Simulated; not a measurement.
The parent structure is Ag$_{3}$SI in the anti-perovskite structure (space group Pm-3m, No. 221; a = 4.869 Å). Axes: x, y, z lie along the cube axes.

The change: biaxial strain +2.10 %, plane normal [001], relaxed out of plane (Cartesian); in-plane vectors clamped, the third vector free. Symmetry (P4/mmm) holds all atoms at their ideal sites, so distortions that break it were not explored.

Levels (PAW): PBEsol (420 eV, spin-orbit coupling left out); HSE06 (420 eV, no SOC).

The geometry is relaxed with PBEsol.

```
Item               Value
---------------  -------
PBEsol band gap  0.63 eV
```

With HSE06 at the same geometry, the band gap increases by 1.126 eV to 1.75 eV.

Single points use the geometry relaxed with PBEsol. The hybrid gap comes from the SCF mesh plus the semilocal run's edge points and a few special points and is an upper bound. With I present, leaving out spin-orbit coupling can change the band edges. No phonon test of stability was made.
